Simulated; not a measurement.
Start of a relaxation of NbN(111), Nb-ended-slab on MoTe2 (a run towards one local minimum of the spacing) (MoTe2 trigonal-prismatic (1H); the planes next to the gap being Te below and Nb above; layers strained to one cell):

```yaml
crystal:
  lattice:
    - [6.06843, 0.00000, 0.00000]
    - [-3.03422, 5.25542, 0.00000]
    - [0.00000, 0.00000, 31.77900]
  atoms:
    - { symbol: Te, position: [0.33333, 0.00000, 0.28321] }
    - { symbol: Te, position: [0.66667, 0.66667, 0.28321] }
    - { symbol: Te, position: [0.00000, 0.33333, 0.28321] }
    - { symbol: Mo, position: [0.33333, 0.33333, 0.34016] }
    - { symbol: Mo, position: [0.66667, 0.00000, 0.34016] }
    - { symbol: Mo, position: [0.00000, 0.66667, 0.34016] }
    - { symbol: Te, position: [0.33333, 0.00000, 0.39712] }
    - { symbol: Te, position: [0.66667, 0.66667, 0.39712] }
    - { symbol: Te, position: [0.00000, 0.33333, 0.39712] }
    - { symbol: Nb, position: [0.33333, 0.66667, 0.47644] }
    - { symbol: Nb, position: [0.33333, 0.16667, 0.47644] }
    - { symbol: Nb, position: [0.83333, 0.66667, 0.47644] }
    - { symbol: Nb, position: [0.83333, 0.16667, 0.47644] }
    - { symbol: N, position: [0.50000, 0.50000, 0.51650] }
    - { symbol: N, position: [0.50000, 0.00000, 0.51650] }
    - { symbol: N, position: [0.00000, 0.50000, 0.51650] }
    - { symbol: N, position: [0.00000, 0.00000, 0.51650] }
    - { symbol: Nb, position: [0.16667, 0.33333, 0.55656] }
    - { symbol: Nb, position: [0.16667, 0.83333, 0.55656] }
    - { symbol: Nb, position: [0.66667, 0.33333, 0.55656] }
    - { symbol: Nb, position: [0.66667, 0.83333, 0.55656] }
    - { symbol: N, position: [0.33333, 0.66667, 0.59662] }
    - { symbol: N, position: [0.33333, 0.16667, 0.59662] }
    - { symbol: N, position: [0.83333, 0.66667, 0.59662] }
    - { symbol: N, position: [0.83333, 0.16667, 0.59662] }
    - { symbol: Nb, position: [0.50000, 0.50000, 0.63668] }
    - { symbol: Nb, position: [0.50000, 0.00000, 0.63668] }
    - { symbol: Nb, position: [0.00000, 0.50000, 0.63668] }
    - { symbol: Nb, position: [0.00000, 0.00000, 0.63668] }
    - { symbol: N, position: [0.16667, 0.33333, 0.67674] }
    - { symbol: N, position: [0.16667, 0.83333, 0.67674] }
    - { symbol: N, position: [0.66667, 0.33333, 0.67674] }
    - { symbol: N, position: [0.66667, 0.83333, 0.67674] }
    - { symbol: Nb, position: [0.33333, 0.66667, 0.71680] }
    - { symbol: Nb, position: [0.33333, 0.16667, 0.71680] }
    - { symbol: Nb, position: [0.83333, 0.66667, 0.71680] }
    - { symbol: Nb, position: [0.83333, 0.16667, 0.71680] }
```

The numbers are results of PBE+D3(BJ) (plane waves to 420 eV, PAW), not measurements. No spin–orbit coupling; the runs are not spin-polarised. Its k-point mesh 6×6×1, Fermi–Dirac width 0.05 eV. A dipole correction is on.

Held fixed: the whole cell; x and y of atoms 30, 31, 32, 33, 34, 35, 36, 37 are held; free forces relaxed under 0.02 eV/Å.

Question: What does it relax into, and how much energy is released?

Answer: The energy falls by 0.649 eV, and the end has space group P3, which the start had and the run cannot lower; the largest move of an atom within the cell is 0.180 Å (Nb20).

```yaml
crystal:
  lattice:
    - [6.06843, 0.00000, 0.00000]
    - [-3.03422, 5.25542, 0.00000]
    - [0.00000, 0.00000, 31.77900]
  atoms:
    - { symbol: Te, position: [0.33344, 0.00023, 0.27869] }
    - { symbol: Te, position: [0.66680, 0.66656, 0.27869] }
    - { symbol: Te, position: [0.99977, 0.33320, 0.27869] }
    - { symbol: Mo, position: [0.33369, 0.33350, 0.33584] }
    - { symbol: Mo, position: [0.66650, 0.00019, 0.33584] }
    - { symbol: Mo, position: [0.99981, 0.66631, 0.33584] }
    - { symbol: Te, position: [0.33301, 0.99753, 0.39375] }
    - { symbol: Te, position: [0.66452, 0.66699, 0.39375] }
    - { symbol: Te, position: [0.00247, 0.33548, 0.39375] }
    - { symbol: Nb, position: [0.33333, 0.66667, 0.47801] }
    - { symbol: Nb, position: [0.32963, 0.15308, 0.47583] }
    - { symbol: Nb, position: [0.82345, 0.67037, 0.47583] }
    - { symbol: Nb, position: [0.84692, 0.17655, 0.47583] }
    - { symbol: N, position: [0.50290, 0.48831, 0.51533] }
    - { symbol: N, position: [0.51169, 0.01459, 0.51533] }
    - { symbol: N, position: [0.98541, 0.49710, 0.51533] }
    - { symbol: N, position: [0.00000, 0.00000, 0.51751] }
    - { symbol: Nb, position: [0.17651, 0.35297, 0.55598] }
    - { symbol: Nb, position: [0.17646, 0.82349, 0.55598] }
    - { symbol: Nb, position: [0.66667, 0.33333, 0.56221] }
    - { symbol: Nb, position: [0.64703, 0.82354, 0.55598] }
    - { symbol: N, position: [0.33333, 0.66667, 0.60168] }
    - { symbol: N, position: [0.31046, 0.15498, 0.59664] }
    - { symbol: N, position: [0.84452, 0.68954, 0.59664] }
    - { symbol: N, position: [0.84502, 0.15548, 0.59664] }
    - { symbol: Nb, position: [0.50877, 0.49027, 0.63694] }
    - { symbol: Nb, position: [0.50973, 0.01849, 0.63694] }
    - { symbol: Nb, position: [0.98151, 0.49123, 0.63694] }
    - { symbol: Nb, position: [0.00000, 0.00000, 0.64167] }
    - { symbol: N, position: [0.16667, 0.33333, 0.67990] }
    - { symbol: N, position: [0.16667, 0.83333, 0.67990] }
    - { symbol: N, position: [0.66667, 0.33333, 0.68206] }
    - { symbol: N, position: [0.66667, 0.83333, 0.67990] }
    - { symbol: Nb, position: [0.33333, 0.66667, 0.71883] }
    - { symbol: Nb, position: [0.33333, 0.16667, 0.71943] }
    - { symbol: Nb, position: [0.83333, 0.66667, 0.71943] }
    - { symbol: Nb, position: [0.83333, 0.16667, 0.71943] }
```
